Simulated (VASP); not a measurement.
## CsCl: stress against strain

CsCl (CsCl type, Pm-3m, 33.785 Å³/atom and stress up to 0.02 GPa in the relaxed cell, cube axes along x, y and z) under a strain ε along a cube axis (axis z), the other axes held. PBEsol in VASP (plane waves, PAW), 480 eV, 8×8×8 Γ-centred mesh, Gaussian smearing 0.05 eV; ions are relaxed, or left where forces stay under 0.02 eV/Å, within the symmetry of each cell. Stress is positive for a compressed cell.

Here s stands for strain and y for stress zz.

```csv
strain (%),stress zz (GPa)
-3.00,?
-1.50,0.56
-1.00,0.36
-0.50,0.17
0.00,-0.02
0.50,-0.21
1.00,-0.39
1.50,-0.57
```

Fit y of the 7 rows that show it with a straight line. Means: s 0, y -0.014. About the means, the sum of products is -2.6350 and the sum of squares of s is 7.0000; the slope is their ratio. Least squares gives y = -0.014 - 0.3764·s. Residuals (row less fit): 0.009, -0.002, -0.004, -0.006, -0.008, 0.000, 0.009; standard error 0.008 (degrees of freedom: 5). The slope gives the elastic constant C11 = 37.6 ± 0.3 GPa (± standard error of the fit, which holds the terms cut off).

Problem. Predict the withheld y at s = -3.00 from the fit, and compare with the calculation.

Solution. y = -0.014 - 0.3764 × (-3.0) = 1.115 GPa. The calculation gives 1.19 GPa, 0.075 GPa above the prediction (4.3 % of the range of y in the table). The row lies outside the fitted rows, so this is an extrapolation. From the scatter of the fitted rows alone, a prediction at this place has a standard error of 0.012 GPa, so the miss is 6.2 times that.

A polynomial of degree 2 through the 12 other runs of the series gives 1.19 there, so most of the miss is curvature that the fit leaves out. Rows are the converged runs of the series near zero and its far end, less any whose ions stayed unrelaxed beside relaxed ones; series whose fitted rows scatter by over a few per cent of the range, as at a crossing or softening among them, aren't shown in this form. Most that stay on the fit to the last digits aren't either.
